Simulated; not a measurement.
For GaAs in the zinc blende structure at 400 K, quasi-harmonic approximation with PBE gives a volume expansion coefficient α_V = 25.93 × 10⁻⁶ K⁻¹, an isothermal bulk modulus B_T = 56.1 GPa, a molar volume V_m = 28.874 cm³/mol and C_V = 48.14 J/(mol K). At this level the gap is small or closed, and a narrow smearing was used. Dynamical quadrupoles are not included, which affects long acoustic waves in this non-centrosymmetric crystal.

Problem. Work out the Grüneisen parameter, C_P and the adiabatic bulk modulus.

Solution. γ = α_V B_T V_m / C_V = 0.87. C_P − C_V = α_V² B_T V_m T = 0.44 J/(mol K), so C_P = 48.57 J/(mol K). B_S = B_T C_P/C_V = B_T (1 + α_V γ T) = 56.6 GPa.
